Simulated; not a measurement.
## LiF: thickness series

Consider LiF in the rock salt structure (space group Fm-3m, No. 225).

```yaml
crystal:
  lattice:
    - [0.00000, 2.03393, 2.03393]
    - [2.03393, 0.00000, 2.03393]
    - [2.03393, 2.03393, 0.00000]
  atoms:
    - { symbol: F, position: [0.00000, 0.00000, 0.00000] }
    - { symbol: Li, position: [0.50000, 0.50000, 0.50000] }
```

Cartesian axes are those of the cell as printed.

Free-standing slabs (2 atom(s) a layer) normal to the z axis with 15 Å of vacuum; in-plane cell held at bulk.

Calculations: PBE, no spin-orbit coupling.

Notes on the quantities. layer's space group: with vacuum.

| variant | gap character | band gap | layer's space group |
|---|---|---|---|
| base | – | 8.83 eV | – |
| 1 layer | indirect, X → Γ | … | P4/mmm (No. 123) |
| 2 layers | indirect, Γ–X (71 % along) → Γ | 6.78 eV | P4/nmm (No. 129) |
| 3 layers | indirect, X → Γ | 6.80 eV | P4/mmm (No. 123) |
| 4 layers | indirect, X → Γ | 6.83 eV | P4/nmm (No. 129) |
| 5 layers | indirect, X → Γ | 6.83 eV | P4/mmm (No. 123) |
| 6 layers | indirect, X → Γ | 6.84 eV | P4/nmm (No. 129) |
| 7 layers | indirect, X → Γ | 6.84 eV | P4/mmm (No. 123) |

Q: Some entries are withheld; estimate them.

A: 
- 1 layer, band gap: 6.10 eV

Stability against distortions was not tested. Labels are those of the standard path for the cell's own space group.
